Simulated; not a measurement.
Reference: Ga$_{2}$AsP (R3m), PBEsol, rigid bands (plane waves, PAW, scalar-relativistic); axes and stresses refer to this cell.

```yaml
crystal:
  lattice:
    - [1.96118, 1.13229, 6.40743]
    - [-1.96118, 1.13229, 6.40743]
    - [0.00000, -2.26457, 6.40743]
  atoms:
    - { symbol: Ga, position: [0.99750, 0.99750, 0.99750] }
    - { symbol: Ga, position: [0.50257, 0.50257, 0.50257] }
    - { symbol: P, position: [0.62512, 0.62512, 0.62512] }
    - { symbol: As, position: [0.12482, 0.12482, 0.12482] }
```

The electron mass along x is 0.095 mₑ and the band gap comes out as 0.96 eV. The hole mass along z is 0.96 mₑ.

Question: Change: spin-orbit coupling switched on. What happens to electron mass along x, band gap, hole mass along z?

Answer: electron mass along x moves little, to 0.095 mₑ; band gap drops to 0.87 eV; hole mass along z rises to 1.00 mₑ.

Masses are for dilute carriers at 300 K, harmonic means over directions unless an axis is named. Spin-orbit coupling is left out unless a row names it; without it some hole values can be far off for these elements, though the hole mass along z here changes little. 

Computed structure with no diffraction record at hand here (it may be known, metastable or hypothetical): Ga2AsP (R3m).
